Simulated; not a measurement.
Base system: NaI in the rock salt structure (space group Fm-3m, No. 225).

```yaml
crystal:
  lattice:
    - [0.00000, 3.20105, 3.20105]
    - [3.20105, 0.00000, 3.20105]
    - [3.20105, 3.20105, 0.00000]
  atoms:
    - { symbol: Na, position: [0.00000, 0.00000, 0.00000] }
    - { symbol: I, position: [0.50000, 0.50000, 0.50000] }
```

Cartesian axes are those of the cell as printed.

Method: PBEsol (PAW, no spin-orbit coupling).

It is then changed as follows: every lattice vector is shortened by 1.50 %, atoms relaxed at fixed cell.

Q: Predict the stress tensor and what it implies for the stiffness.

A: Stress of the strained cell less that of the base (GPa, compression positive):
```
   0.86    0.00    0.00
   0.00    0.86    0.00
   0.00    0.00    0.86
```

Then B = −ΔP/(ΔV/V₀) with ΔV/V₀ = -0.0443 gives secant stiffness values (nonlinear terms included at this strain): B ≈ 19 GPa.

Stability against distortions was not tested.
